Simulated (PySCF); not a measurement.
PySCF 2.14.0, PBE/def2-svp, df: La(OH)2(MeCp) (C[c-]1cccc1.[OH][La+][OH]), 18 atoms. The geometry is a generated start, not checked to be a minimum at this level.

* **task**: energy
* **method**: pbe
* **basis**: def2-svp
* **two-electron scheme**: density fitting
* **mol.max_memory**: 3000 MB
* **mf.max_cycle**: 100
* **mf.conv_tol**: 1e-09 (default)
* **mf.grids.level**: 3 (default)
* **effective core potentials**: those of the basis set, past Kr
* **basis functions**: 189
* **grid points**: 225848

```xyz
18

La    -1.4506     0.1591     0.5113
O     -2.4757    -1.1118     1.7480
H     -3.0886    -0.8376     2.4434
O     -2.0674     1.9575     1.2877
H     -2.7373     2.0833     1.9759
C      2.3263     0.1395     0.7107
C      1.1539    -0.0745    -0.2138
C      0.5888     0.8968    -1.0814
C     -0.3706     0.2534    -1.9107
C     -0.3952    -1.1263    -1.5580
C      0.5427    -1.3237    -0.5100
H      2.9232    -0.7690     0.7704
H      2.0167     0.4060     1.7244
H      2.9558     0.9432     0.3319
H      0.9392     1.9153    -1.1991
H     -0.8303     0.6884    -2.7921
H     -0.8862    -1.9143    -2.1185
H      0.8555    -2.2854    -0.1201
```

Charge 0 and multiplicity 1 are set for this test and not shown to be the ground state.

With the defaults (mf.DIIS = CDIIS, mf.diis = true, mf.damp = 0, mf.diis_start_cycle = 1, mf.diis_space = 8, mf.init_guess = minao, mf.level_shift = 0, mf.diis_damp = 0) it converges in 17 Fock builds. One run each on 2 threads, 1 BLAS thread, with these changes:
- mf.diis = false, mf.damp = 0.7, mf.diis_start_cycle = 999
- mf.diis_space = 20
- mf.diis_damp = 0.3
- mf.level_shift = 1 Hartree
- mf.init_guess = 1e
- mf.damp = 0.3, mf.diis_start_cycle = 4
- mf.diis = false
- mf.diis_space = 5
- mf.DIIS = EDIIS

Task: Name the settings that don't reach the solution of the defaults.

Result: No convergence: mf.DIIS = EDIIS; mf.diis = false (the run ends without SCF convergence in 100 cycles). The rest reach the solution of the defaults.

```
setting                                                    Fock builds             end
---------------------------------------------------------  -----------  --------------
mf.diis_damp = 0.3                                                  14   same solution
mf.diis_space = 20                                                  16   same solution
the defaults                                                        17   same solution
mf.diis_space = 5                                                   18   same solution
mf.damp = 0.3, mf.diis_start_cycle = 4                              22   same solution
mf.init_guess = 1e                                                  22   same solution
mf.diis = false, mf.damp = 0.7, mf.diis_start_cycle = 999           26   same solution
mf.level_shift = 1 Hartree                                          73   same solution
mf.DIIS = EDIIS                                                    101  no convergence
mf.diis = false                                                    101  no convergence
```
